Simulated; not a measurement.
Start of a relaxation of zinc blende CdSe, (110) cell, strained to AgI (CdSe held in this type, which need not be the stable form; held in plane at the lattice of AgI):

```xyz
4
Lattice="4.6864 0.0000 0.0000 0.0000 6.6274 0.0000 0.0000 0.0000 4.1705" Properties=species:S:1:pos:R:3 pbc="T T T"
Cd     0.0000     0.0000     0.0000
Se     2.3432     1.6568     0.0000
Cd     2.3432     3.3137     2.0852
Se     0.0000     4.9705     2.0852
```

These are PBE (plane waves to 420 eV, PAW) values and carry that method's errors. Scalar-relativistic, without spin–orbit coupling. Its k-point mesh 7×5×8, Fermi–Dirac width 0.01 eV.

Held fixed: cell quantities a, b, angles; free forces relaxed under 0.01 eV/Å.

Task: What does it relax into, and how much energy is released?

Result: The energy falls by 0.032 eV, and the end has space group Imm2, which the start had and the run cannot lower.

```xyz
4
Lattice="4.6864 0.0000 0.0000 0.0000 6.6274 0.0000 0.0000 0.0000 4.1530" Properties=species:S:1:pos:R:3 pbc="T T T"
Cd     0.0000     0.0539     0.0000
Se     2.3432     1.6030     0.0000
Cd     2.3432     3.3675     2.0765
Se     0.0000     4.9167     2.0765
```
